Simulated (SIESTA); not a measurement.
**Short convergence ladders for Al3Sc (P4mm, 4 atoms in the cell)**

```xyz
4
Lattice="4.0877 0.0000 0.0000 0.0000 4.0877 0.0000 0.0000 0.0000 4.0877" Properties=species:S:1:pos:R:3 pbc="T T T"
Sc     0.0000     0.0000     0.0500
Al     0.0000     2.0438     2.0438
Al     2.0438     0.0000     2.0438
Al     2.0438     2.0438     0.0000
```

Base method: GGA PBE, numerical atomic orbitals DZP, PseudoDojo PBE standard norm-conserving potentials (rewritten from UPF to PSML) (SIESTA 5.4.2).

Base settings: XC.functional = GGA; XC.authors = PBE; potentials = PseudoDojo PBE standard; PAO.BasisSize = DZP; PAO.EnergyShift = 0.005 Ry; MeshCutoff = 350 Ry; kgrid.MonkhorstPack = 3 3 3; OccupationFunction = FD; ElectronicTemperature = 1160.45 K; MaxSCFIterations = 150.

Core times come from one kind of shared machine, to one figure; runs under 30 s give none.

**The cutoff of the real-space grid**

The k-mesh stays at the base's, so the ladder's end is converged at best in this setting alone.

Only quantities that move along the ladder and can be compared are tabulated.

| MeshCutoff | free energy less the last step's (meV/atom) | largest difference of a force vector from the last step's (eV/Å) | core time / last (rough) |
|---|---|---|---|
| 140 Ry (149 Ry used) | 1.57 | 0.025 | 0.2 |
| 193 Ry (214 Ry used) | 0.50 | 0.003 | 0.3 |
| 350 Ry (381 Ry used) | 0.05 | 0.000 | 0.7 |
| 420 Ry (482 Ry used) | 0.00 | 0.000 | 1 |

Coarsest MeshCutoff that holds the free energy within 1 meV/atom of the last step, with all finer ones: 193 Ry (214 Ry used), at about 0.3 of the last step's time; the step before is off by 1.6 meV/atom.

Coarsest MeshCutoff that holds the forces within 0.02 eV/Å of the last step, with all finer ones: 193 Ry (214 Ry used), at about 0.3 of the last step's time; the step before is off by 0.025 eV/Å.

**The setting basis size**

Moved along: PAO.BasisSize.

The second cell is the first with its lattice scaled by 0.98.

The k-mesh stays at the base's, so the ladder's end is converged at best in this setting alone.

The sets are ordered by size and need not be nested.

Only quantities that move along the ladder and can be compared are tabulated.

| basis (functions) | energy of the compressed cell less the first (meV/atom) | pressure (GPa) | largest difference of a force vector from the last step's (eV/Å) | core time / last (rough) |
|---|---|---|---|---|
| SZ (22) | 83.63 | 9.64 | 0.054 | – |
| DZ (40) | 42.72 | 3.44 | 0.036 | 0.5 |
| SZP (40) | 48.09 | 4.50 | 0.008 | 0.6 |
| DZP (58) | 26.29 | 1.16 | 0.000 | 1 |

Coarsest basis (functions) that holds the energy of the compressed cell less the first within 2 meV/atom: not settled: the last two steps still differ by 22 meV/atom, over half the tolerance, so the ladder does not show it.

Coarsest basis (functions) that holds the pressure within 1 GPa: not settled: the last two steps still differ by 3.3 GPa, over half the tolerance, so the ladder does not show it.

Coarsest basis (functions) that holds the forces within 0.02 eV/Å of the last step, with all finer ones: SZP (40); the step before is off by 0.036 eV/Å.

On the base run: the starting cell has typed, rounded lattice constants, without a prior relaxation at this level. Its lattice was rescaled by up to half a per cent. One atom was moved a little off its site on purpose. Values carry the incompleteness of an atom-centred basis. Without a gap this 3×3×3 k-mesh is coarse (it stands for a supercell whose shortest vector is 12 Å).

Left out of this page: 1 run of the series outside the window shown, repeating another row's setting, or not comparable; 1 run of the series failed or unconverged.
